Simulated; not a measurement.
Worked example: self-consistent single point of GaCo (Pm-3m, 2 atoms in the cell) in the unnamed code

Method of the run: PBEsol, default PAW files made with PBE (plane waves; the unnamed code).

The input file:

Unnamed-code input:
```yaml
# GaCo
crystal:
  lattice:
    - [2.821320, 0.000000, 0.000000]
    - [0.000000, 2.821320, 0.000000]
    - [0.000000, 0.000000, 2.821320]
  atoms:
    - { symbol: Ga, position: [0.500000, 0.500000, 0.500000] }
    - { symbol: Co, position: [0.000000, 0.000000, 0.000000], spin: 3.0 }
kpoints:
  mp_grid: { grid: [15, 15, 15] }
hamiltonian:
  xc: pbesol
  pseudopotentials: { kind: paw }
magnetization:
  spin_polarized: true
scf:
  occupations: { method: methfessel_paxton, width: 0.272 }
output:
  forces: true
  eigenvalues: true
  stress: true
```

The program printed (abridged):

```
WARN basis.ecutwfc = 420 eV, the default
WARN dft: RAYON_NUM_THREADS=1 ignored (pool sized by the plan → 1); use --threads N
Pseudopotentials: kind: paw
Pseudopotential: Ga, paw, valence charge 13
Pseudopotential: Co, paw, valence charge 17
Crystal: 2 atoms, lattice volume = 22.457 Å³
Basis set: ecut = 420 eV, 461 PW (Γ), exchange–correlation on 40×40×40 points (8 copies of the dense FFT grid, shifted against one another)
Bands: 21, of which v1, the nominal top of the filled ones, is band 15 counted from 1 (14 counted from 0)
Symmetry: 48 space group operations
Space group: Pm-3m (ITA 221), of the structure as read, at distance tolerance 2.8e-5 Å
Magnetic group: BNS 221.92 (UNI 1594), of the structure as read, at distance tolerance 2.8e-5 Å
k-points: 120 of 3375
PAW frozen core: Ga, regenerated for the run's functional, and the local potential with it
PAW frozen core: Co, regenerated for the run's functional, and the local potential with it
Initial density: superposition of atomic densities (chi_scale 0.1, normalization cell)
Starting moments: Σ|m| = 3 μB on 1 of 2 sites
Initial wavefunctions: pseudopotential atomic-orbital guess
Eigensolver: davidson
Functional: x = pbesol(κ = 0.804, μ = 0.12345679012345678), c = pbesol(β = 0.046)
SCF iter   1: F=—  HF=-8836.107268 eV  |F-HF|=—  |Δ(HF+E_count)|=         —  Δρ=2.34e-1 (↑2.34e-1 ↓1.66e-1)  dr2=9.67e-1  dr2_m=8.10e0  M=0.750 μB ∫|m|=0.935 μB  β_m=0.30  ethr=3.10e-3  ⟨swp⟩=4.7  Hψ=20136  notcnv=0
Mixer restart at iter 1: flushing history
all-band conjugate gradients solve this SCF's bands
preconditioner: auto → none
SCF iter   2: F=—  HF=-8835.775354 eV  |F-HF|=—  |Δ(HF+E_count)|=   3.32e-1  Δρ=1.68e-1 (↑1.56e-1 ↓1.68e-1)  dr2=3.45e-1  dr2_m=5.32e0  M=0.556 μB ∫|m|=0.718 μB  β_m=0.65  ethr=3.10e-3  ⟨swp⟩=2.0  Hψ=8077  notcnv=0  defer=261
SCF iter   3: F=—  HF=-8840.341881 eV  |F-HF|=—  |Δ(HF+E_count)|=    4.57e0  Δρ=2.25e-1 (↑2.25e-1 ↓1.32e-1)  dr2=1.75e1  dr2_m=4.72e-1  M=0.101 μB ∫|m|=0.190 μB  β_m=0.24  ethr=1.15e-3  ⟨swp⟩=3.5  Hψ=12205  notcnv=0  defer=272  recentre
   [... lines left out ...]
SCF iter  12: F=—  HF=-8836.852066 eV  |F-HF|=—  |Δ(HF+E_count)|=   1.74e-5  S|Δr|=    0.00e0  Δρ=5.06e-4 (↑5.03e-4 ↓5.06e-4)  dr2=1.57e-4  dr2_m=9.36e-10  M=0.000 μB ∫|m|=0.000 μB  β_m=0.43  ethr=7.75e-10  ⟨swp⟩=3.0  Hψ=9941  notcnv=0  defer=277  recentre
SCF iter  13: F=—  HF=-8836.852048 eV  |F-HF|=—  |Δ(HF+E_count)|=   1.79e-5  S|Δr|=    0.00e0  Δρ=1.39e-4 (↑1.39e-4 ↓1.31e-4)  dr2=1.17e-5  dr2_m=3.53e-9  M=0.000 μB ∫|m|=0.000 μB  β_m=0.44  ethr=7.75e-10  ⟨swp⟩=3.1  Hψ=10230  notcnv=0  defer=277
SCF iter  14: F=—  HF=-8836.852046 eV  |F-HF|=—  |Δ(HF+E_count)|=   1.79e-6  S|Δr|=    0.00e0  Δρ=1.00e-5 (↑8.88e-6 ↓1.00e-5)  dr2=6.98e-8  dr2_m=2.74e-10  M=0.000 μB ∫|m|=0.000 μB  β_m=0.58  ethr=3.33e-10  ⟨swp⟩=8.1  Hψ=25296  notcnv=0
SCF iter  15: F=-8836.852046 eV  HF=-8836.852046 eV  |F-HF|=5.93e-10  |Δ(HF+E_count)|=   9.81e-9  S|Δr|=    0.00e0  Δρ=1.33e-6 (↑1.21e-6 ↓1.33e-6)  dr2=9.26e-10  dr2_m=2.23e-11  M=0.000 μB ∫|m|=0.000 μB  ethr=2.33e-10  ⟨swp⟩=3.1  Hψ=13259  notcnv=0
SCF 1 converged in 15 iterations: F = -8836.852046 eV  dr2 = 9.26e-10
WARN: the starting moments were not kept: the SCF closed with an absolute magnetisation of 5.5e-5 μB, where they sum to 3 μB in size (1 site) …
Stability not checked (fill_not_monotonic)
SCF converged after 15 iterations
Magnetization: 0.0000 μB (15.0000 up, 15.0000 down)
Absolute magnetization: 0.0001 μB (∫|ρ↑−ρ↓|, with the PAW one-centre terms)
Spin contamination: 0.0000 ħ² per cell (⟨S²⟩ above its minimum at these occupations)
Per-site moments (μB) at R_I (Å): [(-1.254665520870538e-6, 1.0078756017846089), (5.108363594921641e-5, 1.0078756017846089)]
Free energy (F): -8836.852046 eV
Harris-Foulkes:  -8836.852046 eV  (|F-HF|=5.93e-10)
Internal energy: -8836.850839 eV  (E = F + TS)
E sigma→0 (E₀):  -8836.851744 eV
Entropy (-TS):   -0.001207 eV (-0.604 meV/atom)
Fermi energy:    18.000863 eV
--- Per-component energies (eV) ---
  E_band       = -185.657686
  E_kinetic    = 576.534335
  E_local      = -4354.323447  (includes V_loc(G=0)·N_el)
  E_nonlocal   = 887.283637
  E_hartree    = 1938.244625
  E_xc         = -228.604663
  E_vxc        = -265.780971  (∫ρ·V_xc dr)
  E_paw        = -3436.296043  (= ΣΔE_a)
  E_vpaw       = -905.862573  (= ΣTr[D̂ρ^β])
  E_aug_tail   = -0.000026  (compensation charges beyond the density's cutoff)
  E_ewald      = -4220.740654
  E_core_change = 1.051397  (= ΣΔE_core)
  E_smearing   = -0.001207  (= −TS)
   [... lines left out ...]
--- Stress (GPa, compression-positive) ---
        4.119809      -0.000000       0.000000
       -0.000000       4.119809      -0.000000
        0.000000       0.000000       4.119809
  P = ⅓ Tr σ = 4.1198 GPa (41.198 kbar)
  The stress holds the Pulay correction. Without it, at fixed plane waves, as pw.x and ABINIT print it: P = 3.9915 GPa
--- Band table (eV; the first three rows and the last of 240) ---
  k-point 0 ↑: bands = ["-76.4567", "-39.9020", "-39.9020", "-39.9020", "2.7533", "2.7533", "3.1657", "3.1657", "3.1657", "5.3657", "15.2000", "15.2000", "17.2243", "17.2243", "17.2243", "23.3565", "23.3565", "23.3565", "29.3868", "29.3868", "31.5017"]
  k-point 1 ↑: bands = ["-76.4565", "-39.9042", "-39.9019", "-39.9019", "2.7563", "2.7671", "3.1607", "3.1607", "3.1669", "5.4538", "15.1855", "15.2093", "17.1598", "17.1598", "17.2242", "22.6906", "23.5173", "23.5173", "29.3981", "29.8639", "31.9083"]
  k-point 2 ↑: bands = ["-76.4560", "-39.9103", "-39.9014", "-39.9014", "2.7649", "2.8054", "3.1466", "3.1466", "3.1704", "5.7185", "15.1112", "15.2356", "16.9891", "16.9891", "17.2242", "21.3116", "23.9775", "23.9775", "29.4318", "30.4204", "33.4129"]
  k-point 119 ↓: bands = ["-76.4457", "-39.9414", "-39.9413", "-39.9413", "2.8579", "2.8610", "2.8610", "3.3521", "3.3521", "13.4250", "13.5942", "13.5942", "17.7213", "17.7213", "19.1256", "21.0480", "21.7322", "21.7322", "23.3951", "23.3951", "23.8890"]
```

The run converged in 15 iterations.

The starting cell comes from a database of computed structures (which also holds hypothetical and non-ambient phases and stackings), without a prior relaxation at this level. Its lattice was rescaled by a random factor within 2.5 % of one. The starting moments vanished: the run ended non-magnetic, which need not be the lowest state. The program warned that a starting moment was not kept. With a pressure of about 4 GPa the cell is away from its equilibrium volume at this level. The unnamed code's pressure includes its estimate of the finite-basis (Pulay) stress.
